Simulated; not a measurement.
Terminations of the (100) surface of rock-salt TaC, measured from the surface 'clean 1x1'. Atoms come from or go to: C: graphite, F: ½ F2(g), Mg: hcp Mg, Mo: bcc Mo, Ru: hcp Ru, Sc: hcp Sc, Ta: bcc Ta, Ti: hcp Ti, V: bcc V, W: bcc W, Y: hcp Y. ΔE is the energy of forming the row's surface from that one (negative: more stable at these reservoirs); the vacuum level's shift is aligned on the shared bottom. No zero-point or thermal terms. These are constructed structures in small cells; real faces may alloy, dewet or reconstruct in larger ones, and not all known structures of the face are among them. Slabs of six TaC planes, plus any added layer, Fermi-Dirac smearing of 0.1 eV. Bottom of the slabs: a bare face, its two planes held. Relaxed from the named starts with such symmetry as they have, on meshes of like density; energies extrapolated to zero smearing; no spin-orbit coupling, no U. Spin-polarised runs, if any, are marked in brackets, and their order is one that fits the cell; the others ran without spin. A dash marks a value that is undefined for that row (no clear gap, or no work function of a gapped slab) or was not read reliably on its mesh.

The numbers are results of PBE (plane waves to 420 eV, PAW), not measurements.

```
surface                                                              atoms added per 1x1  ΔE per 1x1 (eV)  shift of the vacuum level (eV)  work function (eV)
-------------------------------------------------------------------  -------------------  ---------------  ------------------------------  ------------------
Y on all Ta sites of the second plane                                        -1 Ta, +1 Y              ___                            0.69                4.36
F on half the C sites of the top plane, c(2x2) (1 F–Ta bonds broke)       -0.5 C, +0.5 F            -0.94                            1.11                4.81
Ru on all Ta sites of the top plane                                         +1 Ru, -1 Ta              ___                            1.10                4.84
Mo on all Ta sites of the second plane                                      +1 Mo, -1 Ta             1.39                            0.30                4.00
W on all Ta sites of the second plane                                        -1 Ta, +1 W             1.70                            0.20                3.90
a layer of Ti, one atom over each C                                                +1 Ti             0.16                           -0.08                3.61
Mg on all Ta sites of the top plane                                         +1 Mg, -1 Ta              ___                            0.40                4.14
V on all Ta sites of the second plane [spin start, no net moment]            -1 Ta, +1 V             0.41                            0.06                3.76
half the C sites of the top plane empty, c(2x2)                                   -0.5 C             0.86                            0.45                4.15
W on all Ta sites of the top plane                                           -1 Ta, +1 W             1.68                            0.57                4.27
half the Ta sites of the top plane empty, c(2x2)                                 -0.5 Ta              ___                            1.37                5.13
Sc on all Ta sites of the second plane                                      +1 Sc, -1 Ta            -0.52                            0.30                3.97
```

Complete the blanks.


- Y on all Ta sites of the second plane, ΔE per 1x1 (eV): 1.41
- Ru on all Ta sites of the top plane, ΔE per 1x1 (eV): 3.34
- Mg on all Ta sites of the top plane, ΔE per 1x1 (eV): 2.55
- half the Ta sites of the top plane empty, c(2x2), ΔE per 1x1 (eV): 2.96
